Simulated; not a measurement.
For HfC (model structure, started from the WC type, P-6m2, No. 187, 2 atoms in the cell), LDA (PAW) gives:

```
Property                    Value
-------------------  ------------
lattice parameter a       3.174 Å
lattice parameter c       2.867 Å
cohesive energy      8.47 eV/atom
```

**Question.** What does r²SCAN+rVV10 (plane waves, PAW) give for the same quantities?

**Answer.** 
- lattice constant a: 3.218 Å (grows by 1.4 %)
- lattice parameter c: 2.897 Å (rises by 1.0 %)
- cohesive energy: 7.50 eV/atom (decreases by 0.97 eV/atom)

Changes are worked out from the printed values.

Unless a cell is named, each level is at its own relaxed cell (LDA 12.51, r²SCAN+rVV10 12.99 Å³/atom).

Levels without +SOC leave out spin–orbit coupling, which shifts energies and cells of such heavy elements.

The program's density-functional and Hartree–Fock values are scalar-relativistic unless marked +SOC, with PAW data made under PBE.

A model structure was made by putting elements into a prototype or built by hand; it is no filed structure, need not be a known phase, and can be a saddle point held by its symmetry.
